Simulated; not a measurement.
A structure of Ge 18R (hcccch) (a stacking that need not occur in nature) off equilibrium:

```
CELL_PARAMETERS angstrom
      4.07294     0.00000     0.00000
     -2.03647     3.52727     0.00000
      0.00000     0.00000    59.85968
ATOMIC_POSITIONS crystal
  Ge 0.00000 0.00000 0.00000
  Ge 0.00000 0.00000 0.04167
  Ge 0.66667 0.33333 0.05556
  Ge 0.66667 0.33333 0.09722
  Ge 0.33333 0.66667 0.11111
  Ge 0.33333 0.66667 0.15278
  Ge 0.00000 0.00000 0.16667
  Ge 0.00000 0.00000 0.20833
  Ge 0.66667 0.33333 0.22222
  Ge 0.66667 0.33333 0.26389
  Ge 0.33333 0.66667 0.27778
  Ge 0.33333 0.66667 0.31944
  Ge 0.66667 0.33333 0.33333
  Ge 0.66667 0.33333 0.37500
  Ge 0.33333 0.66667 0.38889
  Ge 0.33333 0.66667 0.43056
  Ge 0.00000 0.00000 0.44444
  Ge 0.00000 0.00000 0.48611
  Ge 0.66667 0.33333 0.50000
  Ge 0.66667 0.33333 0.54167
  Ge 0.33333 0.66667 0.55556
  Ge 0.33333 0.66667 0.59722
  Ge 0.00000 0.00000 0.61111
  Ge 0.00000 0.00000 0.65278
  Ge 0.33333 0.66667 0.66667
  Ge 0.33333 0.66667 0.70833
  Ge 0.00000 0.00000 0.72222
  Ge 0.00000 0.00000 0.76389
  Ge 0.66667 0.33333 0.77778
  Ge 0.66667 0.33333 0.81944
  Ge 0.33333 0.66667 0.83333
  Ge 0.33333 0.66667 0.87500
  Ge 0.00000 0.00000 0.88889
  Ge 0.00000 0.00000 0.93056
  Ge 0.66667 0.33333 0.94444
  Ge 0.66667 0.33333 0.98611
```

The numbers are results of PBE (plane waves to 420 eV, PAW), not measurements. Spin–orbit coupling is left out. Its k-point mesh 12×12×1, Fermi–Dirac width 0.01 eV.

Q: What forces act on the atoms (eV/Å, in the order given), and what is the pressure?

A: 
```
atom     Fx     Fy      Fz
----  -----  -----  ------
Ge1   0.000  0.000  -0.066
Ge2   0.000  0.000   0.090
Ge3   0.000  0.000   0.038
Ge4   0.000  0.000  -0.016
Ge5   0.000  0.000  -0.001
Ge6   0.000  0.000  -0.006
Ge7   0.000  0.000   0.006
Ge8   0.000  0.000   0.001
Ge9   0.000  0.000   0.016
Ge10  0.000  0.000  -0.038
Ge11  0.000  0.000  -0.090
Ge12  0.000  0.000   0.066
Ge13  0.000  0.000  -0.066
Ge14  0.000  0.000   0.090
Ge15  0.000  0.000   0.038
Ge16  0.000  0.000  -0.016
Ge17  0.000  0.000  -0.001
Ge18  0.000  0.000  -0.006
Ge19  0.000  0.000   0.006
Ge20  0.000  0.000   0.001
Ge21  0.000  0.000   0.016
Ge22  0.000  0.000  -0.038
Ge23  0.000  0.000  -0.090
Ge24  0.000  0.000   0.066
Ge25  0.000  0.000  -0.066
Ge26  0.000  0.000   0.090
Ge27  0.000  0.000   0.038
Ge28  0.000  0.000  -0.016
Ge29  0.000  0.000  -0.001
Ge30  0.000  0.000  -0.006
Ge31  0.000  0.000   0.006
Ge32  0.000  0.000   0.001
Ge33  0.000  0.000   0.016
Ge34  0.000  0.000  -0.038
Ge35  0.000  0.000  -0.090
Ge36  0.000  0.000   0.066
```

Pressure: -0.01 GPa.
